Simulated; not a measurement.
Starting geometry of a relaxation of a model of amorphous Si24O47, as a machine-learned potential (CHGNet) left it. It is a model cell: composition and starting density were chosen by hand, and all elements were melted together. Formal charges leave 2 electrons over.

```yaml
crystal:
  lattice:
    - [10.27004, 0.00000, 0.00000]
    - [0.00000, 10.27004, 0.00000]
    - [0.00000, 0.00000, 10.27004]
  atoms:
    - { symbol: Si, position: [0.38874, 0.07794, 0.30364] }
    - { symbol: Si, position: [0.57462, 0.65381, 0.10471] }
    - { symbol: Si, position: [0.33429, 0.87349, 0.52961] }
    - { symbol: Si, position: [0.46680, 0.42317, 0.96655] }
    - { symbol: Si, position: [0.71949, 0.54357, 0.31554] }
    - { symbol: Si, position: [0.29809, 0.59949, 0.52230] }
    - { symbol: Si, position: [0.04463, 0.16726, 0.53607] }
    - { symbol: Si, position: [0.96138, 0.41184, 0.19080] }
    - { symbol: Si, position: [0.61065, 0.26502, 0.33669] }
    - { symbol: Si, position: [0.71322, 0.43762, 0.77398] }
    - { symbol: Si, position: [0.82450, 0.14737, 0.19326] }
    - { symbol: Si, position: [0.72552, 0.83186, 0.95075] }
    - { symbol: Si, position: [0.97334, 0.97493, 0.02198] }
    - { symbol: Si, position: [0.74474, 0.17739, 0.59926] }
    - { symbol: Si, position: [0.77929, 0.67391, 0.58387] }
    - { symbol: Si, position: [0.50693, 0.92072, 0.09680] }
    - { symbol: Si, position: [0.99180, 0.41930, 0.89057] }
    - { symbol: Si, position: [0.60992, 0.90404, 0.66677] }
    - { symbol: Si, position: [0.05442, 0.75942, 0.52609] }
    - { symbol: Si, position: [0.24863, 0.48915, 0.79071] }
    - { symbol: Si, position: [0.13283, 0.44593, 0.42720] }
    - { symbol: Si, position: [0.99078, 0.96915, 0.31728] }
    - { symbol: Si, position: [0.34113, 0.14296, 0.02695] }
    - { symbol: Si, position: [0.16692, 0.21559, 0.78728] }
    - { symbol: O, position: [0.86888, 0.09666, 0.04883] }
    - { symbol: O, position: [0.93094, 0.72307, 0.61909] }
    - { symbol: O, position: [0.68725, 0.68251, 0.99390] }
    - { symbol: O, position: [0.84267, 0.02780, 0.30007] }
    - { symbol: O, position: [0.08077, 0.46434, 0.28265] }
    - { symbol: O, position: [0.04039, 0.93990, 0.16775] }
    - { symbol: O, position: [0.42827, 0.27538, 0.01023] }
    - { symbol: O, position: [0.79090, 0.59689, 0.44620] }
    - { symbol: O, position: [0.57687, 0.42482, 0.85264] }
    - { symbol: O, position: [0.71784, 0.57203, 0.68835] }
    - { symbol: O, position: [0.12587, 0.60898, 0.49490] }
    - { symbol: O, position: [0.22663, 0.14239, 0.91534] }
    - { symbol: O, position: [0.29307, 0.12643, 0.18159] }
    - { symbol: O, position: [0.89926, 0.14252, 0.59195] }
    - { symbol: O, position: [0.88344, 0.85340, 0.96025] }
    - { symbol: O, position: [0.66061, 0.05283, 0.64830] }
    - { symbol: O, position: [0.36922, 0.72719, 0.46401] }
    - { symbol: O, position: [0.00165, 0.82899, 0.39464] }
    - { symbol: O, position: [0.45012, 0.89866, 0.63791] }
    - { symbol: O, position: [0.63771, 0.66258, 0.25074] }
    - { symbol: O, position: [0.18190, 0.84014, 0.58394] }
    - { symbol: O, position: [0.26066, 0.33740, 0.74217] }
    - { symbol: O, position: [0.83934, 0.44922, 0.86937] }
    - { symbol: O, position: [0.69877, 0.21118, 0.45421] }
    - { symbol: O, position: [0.06970, 0.07837, 0.40617] }
    - { symbol: O, position: [0.46226, 0.21015, 0.35395] }
    - { symbol: O, position: [0.02576, 0.27490, 0.83228] }
    - { symbol: O, position: [0.46268, 0.76729, 0.09165] }
    - { symbol: O, position: [0.67731, 0.20763, 0.20205] }
    - { symbol: O, position: [0.92883, 0.26281, 0.23230] }
    - { symbol: O, position: [0.68463, 0.80122, 0.56906] }
    - { symbol: O, position: [0.72538, 0.30522, 0.68915] }
    - { symbol: O, position: [0.14517, 0.12841, 0.65495] }
    - { symbol: O, position: [0.66002, 0.92959, 0.05824] }
    - { symbol: O, position: [0.51900, 0.50638, 0.09012] }
    - { symbol: O, position: [0.01922, 0.42467, 0.04561] }
    - { symbol: O, position: [0.32555, 0.99330, 0.42540] }
    - { symbol: O, position: [0.33740, 0.50355, 0.91945] }
    - { symbol: O, position: [0.83428, 0.50202, 0.21364] }
    - { symbol: O, position: [0.65255, 0.86009, 0.81252] }
    - { symbol: O, position: [0.61921, 0.42317, 0.34319] }
    - { symbol: O, position: [0.42553, 0.01203, 0.99576] }
    - { symbol: O, position: [0.29252, 0.46072, 0.44242] }
    - { symbol: O, position: [0.31012, 0.58478, 0.67815] }
    - { symbol: O, position: [0.09477, 0.52158, 0.82029] }
    - { symbol: O, position: [0.49456, 0.97585, 0.24441] }
    - { symbol: O, position: [0.06682, 0.32578, 0.50326] }
```

All values below come from PBE, scalar-relativistic without spin-orbit coupling (plane waves to 420 eV, PAW). Sampling: the zone centre alone; Fermi-Dirac width 0.02 eV; no spin polarisation. The cell may change its volume and shape.

Neighbours within Si-Si 2.60 Å, Si-O 1.98 Å, O-O 1.58 Å count as bonded. Two cations that share two anions don't count as bonded, nor two that share one unless they lie closer than Si-Si 2.38 Å.

Q: What does the relaxation do?

A: The energy falls by 15 meV/atom in 24 steps, and the largest force component goes from 1.97 to 0.013 eV/Å. The run converged. The volume changes by +0.5 %, to 1088.4 Å³ (the energy change holds a step of up to some meV/atom where a fresh plane-wave basis is taken at the new cell). Stress components of up to 0.0 GPa stay. Mean coordination at one set of cut-offs (metal atoms count anions alone where O, N, F or Cl are present): Si 3.96 to 3.96, O 2.02 to 2.02. A later run seeded with moments lost them.

Q: Which 6 atoms move most, and how (Å, apart from the cell's own change and a common shift)?

A: 
```tsv
atom	dx	dy	dz
O48	-0.35	-0.31	0.13
O62	0.39	-0.16	-0.16
O47	0.29	0.17	-0.27
O33	0.36	-0.17	0.11
O40	0.07	0.06	0.40
O69	0.33	0.05	0.19
```
